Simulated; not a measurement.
Take SiC in the zinc blende structure (space group F-43m, No. 216; a = 4.3563 Å) as the base.

Method: r2SCAN, PAW, cutoff 500 eV, no SOC.

Before the change:

| Item | Result |
|---|---|
| Hole mass | 0.35, 0.57, 0.57 mₑ (at Γ) |
| Smallest direct gap | 5.05 eV |

Modification: every lattice vector is shortened by 1.00 %; the atoms relax in the strained cell.

### Question
What happens to the hole mass?

### Answer
The hole mass (degenerate bands, along [100]) becomes 0.37, 0.58, 0.58 mₑ (at Γ) (base: 0.35, 0.57, 0.57 mₑ (at Γ)).

### Question
Predict the new energy relative to the base.

### Answer
The energy rises by 6.8 meV/atom.

### Question
Estimate the effect on the smallest direct gap.

### Answer
The smallest direct gap increases by 0.04 eV to 5.09 eV.

### Question
What is the mean deformation potential ΔEg/Δln V of the fundamental gap (indirect, Γ to X) over this change?

### Answer
It is +0.7 eV: the indirect gap narrows from 1.71 to 1.69 eV under compression, while the smallest direct gap widens.

Masses are band curvatures over ±0.01 Å⁻¹ around the edge. Whether these cells are dynamically stable was not tested.
